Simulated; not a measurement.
Element substitutions in hypothetical R-3m LuAgTe2

The reference is LuAgTe$_{2}$ (space group R-3m, No. 166; a hypothetical phase, not in the database extracts checked).

Space group R-3m, hexagonal axes (No. 166); a = b = 4.3403 Å, c = 21.0896 Å, α = β = 90.00°, γ = 120.00°

| atom | site | symmetry | x | y | z |
|---|---|---|---|---|---|
| Lu | 3a | -3m | 0.0000 | 0.0000 | 0.0000 |
| Ag | 3b | -3m | 0.0000 | 0.0000 | 0.5000 |
| Te | 6c | 3m | 0.0000 | 0.0000 | 0.2503 |
(The calculation used a cell of 4 atoms; values per cell refer to that cell.)

Each row replaces one element on all its sites; cell and atoms are relaxed.

Calculations: DFT with PBE, PAW potentials and a 420 eV plane-wave cutoff, without spin-orbit coupling.

| variant | c/a ratio | lattice parameter a | band gap |
|---|---|---|---|
| base | 4.859 | 4.340 Å | 0.65 eV |
| Ag → Pd | 4.500 | 4.317 Å | zero |
| Lu → Y | 4.771 | 4.405 Å | 0.83 eV |
| Te → Ga | 3.255 | 4.394 Å | zero |

With Te present, leaving out spin-orbit coupling can change the band edges. No phonon test of stability was made. As relaxed here, LuPdTe2, YAgTe2 and LuGa2Ag are hypothetical phases, not in the database extracts checked. The final runs are not spin-polarised. An odd electron count without spin: LuPdTe2. LuGa2Ag changed shape or symmetry markedly on relaxing and may have left the parent's structure type. LuPdTe2 has a high density of states at the Fermi level and may be magnetic at this level.
